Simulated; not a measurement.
A structure of (KF)6/(AgCl)6 rock salt (001) superlattice on AgCl off equilibrium:

```xyz
24
Lattice="3.9682 0.0000 0.0000 0.0000 3.9682 0.0000 0.0000 0.0000 32.7015" Properties=species:S:1:pos:R:3 pbc="T T T"
K      0.0000     0.0000     0.0000
F      1.9841     1.9841     0.0000
K      1.9841     1.9841     2.6444
F      0.0000     0.0000     2.6444
K      0.0000     0.0000     5.2887
F      1.9841     1.9841     5.2887
K      1.9841     1.9841     7.9331
F      0.0000     0.0000     7.9331
K      0.0000     0.0000    10.5774
F      1.9841     1.9841    10.5774
K      1.9841     1.9841    13.2218
F      0.0000     0.0000    13.2218
Ag     0.0000     0.0000    15.9469
Cl     1.9841     1.9841    15.9469
Ag     1.9841     1.9841    18.7528
Cl     0.0000     0.0000    18.7528
Ag     0.0000     0.0000    21.5587
Cl     1.9841     1.9841    21.5587
Ag     1.9841     1.9841    24.3646
Cl     0.0000     0.0000    24.3646
Ag     0.0000     0.0000    27.1705
Cl     1.9841     1.9841    27.1705
Ag     1.9841     1.9841    29.9764
Cl     0.0000     0.0000    29.9764
```

The numbers are results of PBE (plane waves to 420 eV, PAW), not measurements. No spin–orbit coupling. Its k-point mesh 6×6×1, Fermi–Dirac width 0.01 eV.

Q: What forces act on the atoms (eV/Å, in the order given), and what is the pressure?

A: 
```csv
atom,Fx,Fy,Fz
K1,0.000,0.000,0.899
F2,0.000,0.000,-0.192
K3,0.000,0.000,-0.003
F4,0.000,0.000,0.013
K5,0.000,0.000,-0.001
F6,0.000,0.000,-0.002
K7,0.000,0.000,0.001
F8,0.000,0.000,0.002
K9,0.000,0.000,0.003
F10,0.000,0.000,-0.013
K11,0.000,0.000,-0.899
F12,0.000,0.000,0.192
Ag13,0.000,0.000,-0.166
Cl14,0.000,0.000,0.947
Ag15,0.000,0.000,0.005
Cl16,0.000,0.000,-0.009
Ag17,0.000,0.000,0.001
Cl18,0.000,0.000,-0.001
Ag19,0.000,0.000,-0.001
Cl20,0.000,0.000,0.001
Ag21,0.000,0.000,-0.005
Cl22,0.000,0.000,0.009
Ag23,0.000,0.000,0.166
Cl24,0.000,0.000,-0.947
```

Pressure: -0.15 GPa.
